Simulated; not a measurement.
The structure below was relaxed with PBE (PAW, no SOC).

```xyz
8
Lattice="3.1420 0.0000 0.0000 0.0000 3.1420 0.0000 0.0000 0.0000 8.8604" Properties=species:S:1:pos:R:3 pbc="T T T"
N      1.5710     0.0000     5.5203
N      0.0000     1.5710     3.3401
N      1.5710     0.0000     1.1767
N      0.0000     1.5710     7.6837
Ga     0.0000     0.0000     0.0000
Al     1.5710     1.5710     6.6083
Al     0.0000     0.0000     4.4302
Al     1.5710     1.5710     2.2521
```

Find the space group and the Wyckoff positions.

Space group P-4m2 (No. 115); a = 3.1420 Å, b = 3.1420 Å, c = 8.8604 Å, α = 90.00°, β = 90.00°, γ = 90.00°

```csv
atom,site,symmetry,x,y,z
N,2g,2mm.,0.0000,0.5000,0.3770
N,2g,2mm.,0.5000,0.0000,0.1328
Ga,1a,-4m2,0.0000,0.0000,0.0000
Al,2f,2mm.,0.5000,0.5000,0.2542
Al,1d,-4m2,0.0000,0.0000,0.5000
```

Describe the coordination.

The crystal has 8 atoms in its conventional cell. Conventional cell: a = b = 3.1420 Å, c = 8.8604 Å, α = β = γ = 90.00°. N1 sees 4 Al at 1.911 Å (tetrahedral). N2 is coordinated by 2 Al at 1.904 Å and 2 Ga at 1.963 Å (tetrahedral). Ga is surrounded by 4 N at 1.963 Å (tetrahedral). Al1 is surrounded by 4 N at 1.904–1.911 Å (tetrahedral). Al2 has 4 N at 1.912 Å (tetrahedral). (Neighbours: up to the widest gap in distance over summed covalent radii, below 1.35, at either atom; cation-cation and far metal-metal contacts left out.)

These are small ordered cells, not random alloys; other orderings at the same x differ. Stability against distortions was not tested. The cell was made from GaN by this change: x(Al) = 0.75, 8 atoms, P-4m2.
